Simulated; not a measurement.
```
CELL_PARAMETERS angstrom
      0.00000     6.07736     6.07736
      6.07736     0.00000     6.07736
      6.07736     6.07736     0.00000
ATOMIC_POSITIONS crystal
  Sn 0.00000 0.00000 0.00000
  Sn 0.00000 0.00000 0.50000
  Pb 0.00000 0.50000 0.00000
  Sn 0.00000 0.50000 0.50000
  Sn 0.50000 0.00000 0.00000
  Sn 0.50000 0.00000 0.50000
  Sn 0.50000 0.50000 0.00000
  Sn 0.50000 0.50000 0.50000
  Se 0.25269 0.24731 0.25269
  Se 0.25269 0.24731 0.74731
  Se 0.25000 0.75000 0.25000
  Se 0.25269 0.75269 0.74731
  Se 0.74731 0.24731 0.25269
  Se 0.75000 0.25000 0.75000
  Se 0.74731 0.75269 0.25269
  Se 0.74731 0.75269 0.74731
```

The mixing enthalpy is taken against the end members in the rock salt type (which need not be the stable form of SnSe), relaxed in the same cell and mesh, with SnSe held in the symmetric form, which may not be a minimum.

The numbers are results of PBE (plane waves to 420 eV, PAW), not measurements. Spin–orbit coupling is left out; with elements this heavy it can move edges by tenths of an eV. Its k-point mesh 4×4×4, Fermi–Dirac width 0.01 eV.

**Question.** Give the composition and order of this alloy cell, and its volume, bond lengths, mixing enthalpy and gap.

**Answer.** A 16-atom cell of (Pb,Sn)Se started in the rock salt structure, site fractions Pb 0.125, Sn 0.875, short-range order -0.14 in the first shell of the mixed sites (0 is random, a negative value favours unlike neighbours), space group Fm-3m at the end, an ordered arrangement that its symmetry holds.
```
Item                                                                                                    Value
----------------------------------------------------------  -------------------------------------------------
volume per atom                                                                                      28.06 Å³
Se–Sn bonds                                                      3.034 Å on average, from 3.006 to 3.039 (42)
Pb–Se bonds                                                       3.071 Å on average, from 3.071 to 3.071 (6)
mixing enthalpy per site of the mixed sublattice                                                        5 meV
departure of the mean lattice parameter from Vegard's line  under 0.15 %, inside the noise of the relaxations
PBE gap over the mesh and listed points off it                                                        0.15 eV
```
